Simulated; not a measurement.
Start from Mg$_{2}$Si (space group Fm-3m, No. 225; a = 6.3648 Å). Axes: x, y, z lie along the cube axes.

Structures relaxed with PBE (PAW, without spin-orbit coupling).

Base:

Simulated powder pattern, Mo Kα, λ = 0.71073 Å (kinematic, ideal powder, no thermal factors, no anomalous dispersion; the 14 strongest lines at most, above 2 %, up to 2θ = 40°):

```json
[
 {"2θ (°)": "11.10", "I/Imax (%)": "33", "hkl": "(111)"},
 {"2θ (°)": "12.82", "I/Imax (%)": "9.9", "hkl": "(200)"},
 {"2θ (°)": "18.17", "I/Imax (%)": "100", "hkl": "(220)"},
 {"2θ (°)": "21.34", "I/Imax (%)": "16", "hkl": "(311)"},
 {"2θ (°)": "22.30", "I/Imax (%)": "3.2", "hkl": "(222)"},
 {"2θ (°)": "25.81", "I/Imax (%)": "18", "hkl": "(400)"},
 {"2θ (°)": "28.17", "I/Imax (%)": "7.1", "hkl": "(331)"},
 {"2θ (°)": "28.92", "I/Imax (%)": "3.9", "hkl": "(420)"},
 {"2θ (°)": "31.75", "I/Imax (%)": "37", "hkl": "(422)"},
 {"2θ (°)": "33.73", "I/Imax (%)": "5.4", "hkl": "(511)"},
 {"2θ (°)": "36.82", "I/Imax (%)": "11", "hkl": "(440)"},
 {"2θ (°)": "38.58", "I/Imax (%)": "5.1", "hkl": "(531)"}
]
```

After one change:

Simulated powder pattern, Mo Kα, λ = 0.71073 Å (kinematic, ideal powder, no thermal factors, no anomalous dispersion; the 14 strongest lines at most, above 2 %, up to 2θ = 40°):

| 2θ (°) | I/Imax (%) |
|---|---|
| 11.54 | 33 |
| 13.33 | 10 |
| 18.89 | 100 |
| 22.19 | 16 |
| 23.19 | 3.1 |
| 26.84 | 18 |
| 29.30 | 7.0 |
| 30.08 | 3.7 |
| 33.03 | 36 |
| 35.10 | 5.3 |
| 38.33 | 10 |

Problem. Name the change that was made.
(A) isotropic strain −3.79 %
(B) uniaxial stress, 5 GPa tension along x
(C) biaxial strain +4.14 %, plane normal [111], relaxed out of plane
(D) tensor shear ε_xy = −0.46 %

Solution. A, isotropic strain −3.79 %. Its volume per atom is 19.14 Å³ against 21.49 Å³, and its space group is Fm-3m (No. 225).

Beyond what the load breaks, stability against distortions was not tested. The final runs are not spin-polarised.
